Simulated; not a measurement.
A hypothetical phase is included: elements placed on a structure type, which no database files for this compound.

By PBEsol, the system below comes out a metal.

Number of open channels of spin up (imposed ferromagnetic order) at the Fermi level over the two-dimensional zone of Ni (Fd-3m, diamond, 2 atoms a cell, 17.0 Å³ an atom, -7 GPa at this level), current along the normal of (001), in fractions of the in-plane reciprocal vectors; no spin-orbit coupling.

All values below come from PBEsol (plane waves, PAW).

```
|00055990000000000000995500|
|00555599000000000009955550|
|05555555900000000095555555|
|95555555559900099555555555|
|99555555555555555555555559|
|09955555555555555555555599|
|00955555555555555555555590|
|00095555555555555555555900|
|00005555555555555555555000|
|00009555555555555555559000|
|00009555555555555555559000|
|00000555555555555555550000|
|00000555555555555555550000|
|00000555555555555555550000|
|00009555555555555555559000|
|00009555555555555555559000|
|00005555555555555555555000|
|00095555555555555555555900|
|00955555555555555555555590|
|09955555555555555555555599|
|99555555555555555555555559|
|95555555559900099555555555|
|05555555900000000095555555|
|00555599000000000009955550|
|00055990000000000000995500|
|00009900000000000000099000|
```
Scale: ten equal steps from 0 (start of '0') to 2 (end of '9'), in the order '0123456789'; x runs from -0.500 to 0.462, y from -0.500 (bottom) to 0.462 (top).

The cell's area is 13.25 Å². Estimate the mean number of channels and the conductance per area of one spin.

Mean 0.80 channels, 29 % of the zone closed; G/A = 3.874 × 10⁻⁵ S × 0.80 / 13.25 Å² = 0.23 × 10¹⁵ S/m².
